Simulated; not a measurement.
Consider a periodic stack without vacuum, rhombohedral Bi (0 0 1) on silicon (1 1 1) (film strained to the substrate, started from cuts of the bulks and a machine-learned relaxation; slabs Si40 and Bi18): substrate slab Si40, film Bi18, surface cells [[0, -2], [2, -2]] and [[2, 1], [1, 2]], film strained by -2.5 and -2.5 %, outermost planes Si/Si and Bi/Bi as cut, which need not be the usual terminations. Its start:

```yaml
crystal:
  lattice:
    - [7.73575, 0.00000, 0.00435]
    - [3.86787, 6.69935, -0.01436]
    - [-1.43274, 2.43561, 29.05774]
  atoms:
    - { symbol: Si, position: [0.37082, 0.09226, 0.03072] }
    - { symbol: Si, position: [0.63274, 0.16943, 0.03289] }
    - { symbol: Si, position: [0.36693, 0.50841, 0.03183] }
    - { symbol: Si, position: [0.80566, 0.56238, 0.02779] }
    - { symbol: Si, position: [0.31219, 0.06940, 0.10919] }
    - { symbol: Si, position: [0.79952, 0.07532, 0.10840] }
    - { symbol: Si, position: [0.31111, 0.56821, 0.10985] }
    - { symbol: Si, position: [0.80840, 0.57058, 0.10807] }
    - { symbol: Si, position: [0.98177, 0.73095, 0.13414] }
    - { symbol: Si, position: [0.48610, 0.72719, 0.13604] }
    - { symbol: Si, position: [0.98271, 0.22871, 0.13401] }
    - { symbol: Si, position: [0.48298, 0.22847, 0.13930] }
    - { symbol: Si, position: [0.01067, 0.70206, 0.21642] }
    - { symbol: Si, position: [0.51216, 0.70091, 0.21745] }
    - { symbol: Si, position: [0.01089, 0.20140, 0.21638] }
    - { symbol: Si, position: [0.51186, 0.20076, 0.21954] }
    - { symbol: Si, position: [0.68907, 0.35884, 0.24488] }
    - { symbol: Si, position: [0.18509, 0.35974, 0.24446] }
    - { symbol: Si, position: [0.68883, 0.85685, 0.24485] }
    - { symbol: Si, position: [0.18706, 0.85899, 0.24366] }
    - { symbol: Si, position: [0.71677, 0.33091, 0.32635] }
    - { symbol: Si, position: [0.21252, 0.33214, 0.32591] }
    - { symbol: Si, position: [0.71667, 0.82905, 0.32632] }
    - { symbol: Si, position: [0.21457, 0.83141, 0.32506] }
    - { symbol: Si, position: [0.39081, 0.98836, 0.35209] }
    - { symbol: Si, position: [0.89240, 0.98756, 0.35285] }
    - { symbol: Si, position: [0.39068, 0.48894, 0.35202] }
    - { symbol: Si, position: [0.89170, 0.48747, 0.35533] }
    - { symbol: Si, position: [0.41923, 0.96097, 0.43304] }
    - { symbol: Si, position: [0.92178, 0.95909, 0.43433] }
    - { symbol: Si, position: [0.41960, 0.45988, 0.43289] }
    - { symbol: Si, position: [0.91911, 0.45946, 0.43959] }
    - { symbol: Si, position: [0.10048, 0.61748, 0.46204] }
    - { symbol: Si, position: [0.58588, 0.62180, 0.46344] }
    - { symbol: Si, position: [0.10026, 0.11258, 0.46235] }
    - { symbol: Si, position: [0.59744, 0.11678, 0.46021] }
    - { symbol: Si, position: [0.21209, 0.58611, 0.54019] }
    - { symbol: Si, position: [0.47162, 0.66663, 0.53868] }
    - { symbol: Si, position: [0.21167, 0.00542, 0.54090] }
    - { symbol: Si, position: [0.65730, 0.07990, 0.54070] }
    - { symbol: Bi, position: [0.48070, 0.43829, 0.89098] }
    - { symbol: Bi, position: [0.79989, 0.78136, 0.88873] }
    - { symbol: Bi, position: [0.13708, 0.11002, 0.88783] }
    - { symbol: Bi, position: [0.45043, 0.13636, 0.82286] }
    - { symbol: Bi, position: [0.78499, 0.46500, 0.82290] }
    - { symbol: Bi, position: [0.12323, 0.78963, 0.82483] }
    - { symbol: Bi, position: [0.32929, 0.22956, 0.58798] }
    - { symbol: Bi, position: [0.71982, 0.52438, 0.61579] }
    - { symbol: Bi, position: [0.00199, 0.88725, 0.59749] }
    - { symbol: Bi, position: [0.82827, 0.08497, 0.95605] }
    - { symbol: Bi, position: [0.11740, 0.43624, 0.97397] }
    - { symbol: Bi, position: [0.43917, 0.77137, 0.98268] }
    - { symbol: Bi, position: [0.76657, 0.13958, 0.74817] }
    - { symbol: Bi, position: [0.10460, 0.47482, 0.74661] }
    - { symbol: Bi, position: [0.43065, 0.80031, 0.74910] }
    - { symbol: Bi, position: [0.41526, 0.49318, 0.68002] }
    - { symbol: Bi, position: [0.73437, 0.83006, 0.68337] }
    - { symbol: Bi, position: [0.07437, 0.16423, 0.68347] }
```

The start was prepared with a machine-learned potential, and the result is one local minimum, with the in-plane cell held and forces under 0.04 eV/Å; the film can end far from its bulk form.

Level of theory: PBE (plane waves to 420 eV, PAW). Spin–orbit coupling is left out; the runs are not spin-polarised. Its k-point mesh 4×4×1, Fermi–Dirac width 0.05 eV.

Question: Predict the relaxed interface.

Answer: 
```
Property                                                                                    Value
--------------------------------------------------------------------------------  ---------------
period                                                                                    29.39 Å
heights between the nearest atoms of the two slabs at the two interfaces          1.24 and 1.16 Å
Bi–Si contacts across the interfaces within 1.22 times the sum of covalent radii  16, mean 2.72 Å
```
